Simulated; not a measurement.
Consider a 20-atom cell of Bi2(Te,Se)3 started in the tetradymite structure, site fractions Te 0.500, Se 0.500, short-range order 0.00 in the first shell of the mixed sites (0 is random, a negative value favours unlike neighbours), space group C2 at the end. Its start:

```xyz
20
Lattice="8.6100 0.0000 0.0000 -4.3050 7.4565 0.0000 0.0000 -2.4855 9.9167" Properties=species:S:1:pos:R:3 pbc="T T T"
Bi     0.0000     2.4855     1.9833
Bi    -2.1525     6.2137     1.9833
Bi     4.3050     2.4855     1.9833
Bi     2.1525     6.2137     1.9833
Bi     0.0000     2.4855     7.9333
Bi     2.1525    -1.2427     7.9333
Bi     4.3050     2.4855     7.9333
Bi     6.4575    -1.2427     7.9333
Te     4.3050     4.9710     9.9167
Se     6.4575     3.7282     0.0000
Te     4.3050     0.0000     0.0000
Se     2.1525     3.7282     0.0000
Te     0.0000     0.0000     6.2773
Se    -2.1525     3.7282     6.2773
Se     4.3050     0.0000     6.2773
Te     2.1525     3.7282     6.2773
Se     0.0000     4.9710     3.6394
Se     2.1525     1.2427     3.6394
Te     4.3050     4.9710     3.6394
Te     6.4575     1.2427     3.6394
```

The mixing enthalpy is taken against the end members in the tetradymite type, relaxed in the same cell and mesh.

These are PBE+D3(BJ) (plane waves to 420 eV, PAW) values and carry that method's errors. Spin–orbit coupling is left out; with elements this heavy it can move edges by tenths of an eV. Its k-point mesh 3×3×3, Fermi–Dirac width 0.01 eV.

```json
[
 {"end member": "Bi2Te3", "weight": "0.500", "volume per atom (Å³)": "33.77", "PBE gap (eV)": "0.29"},
 {"end member": "Bi2Se3", "weight": "0.500", "volume per atom (Å³)": "28.20", "PBE gap (eV)": "0.18"}
]
```

Problem. Predict the alloy's volume, bond lengths, mixing enthalpy and gap.

Solution. 
- volume per atom: 31.05 Å³
- Bi–Se bonds: 3.002 Å on average, from 2.858 to 3.200 (24)
- Bi–Te bonds: 3.122 Å on average, from 3.039 to 3.242 (24)
- mixing enthalpy per site of the mixed sublattice: 25 meV
- departure of the mean lattice parameter from Vegard's line: +0.2 %
- PBE gap over the mesh and listed points off it: 0.11 eV
